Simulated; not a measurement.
HgTe under a change: pressure 45 GPa

Take HgTe in the zinc blende structure (space group F-43m, No. 216; a = 6.510 Å) as the base.

Modification: a hydrostatic pressure of 45 GPa.

All numbers come from PBEsol/PAW, no spin-orbit coupling. k-mesh 9×9×9 (Γ-centred); smearing 0.05 eV (Fermi–Dirac).

```csv
quantity,base,changed,shift
volume per atom,34.48 Å³,23.31 Å³,-11.176 Å³
density,7.90 g/cm³,11.69 g/cm³,+3.79 g/cm³
lattice parameter a,12.302 bohr,10.796 bohr,-1.506 bohr
shortest interatomic distance,5.327 bohr,4.675 bohr,-0.652 bohr
enthalpy H = E + PV relative to the base's energy,–,+7.60 eV/atom,–
band gap,zero,0.12 eV,–
"valley order (the lowest conduction-band minima on the path, energy above the VBM, named in the base's zone)",–,"Γ 0.12 eV; L along ⟨111⟩ 0.56 eV; a point along ⟨100⟩, about 0.7 Å⁻¹ from Γ 0.96 eV",–
```

Cost of the whole job for the changed cell (relaxation, final SCF and bands): around 30 core-seconds (rough).

Spin-orbit coupling, left out here, splits the top of the valence band at Γ by more than the 0.12 eV gap found under pressure, so that gap may not survive it. Load acts through the strain it causes; cell and atoms are relaxed under it. Whether these cells are dynamically stable was not tested. Real HgTe leaves the zinc blende structure for denser phases far below 45 GPa; those were not computed, so the compressed cell is hypothetical. The final runs are not spin-polarised. The zero gap of the base is a property of the material: HgTe is a semimetal with inverted bands, whose highest filled and lowest empty levels touch at Γ by symmetry. The size of the small gap under pressure depends on the functional.
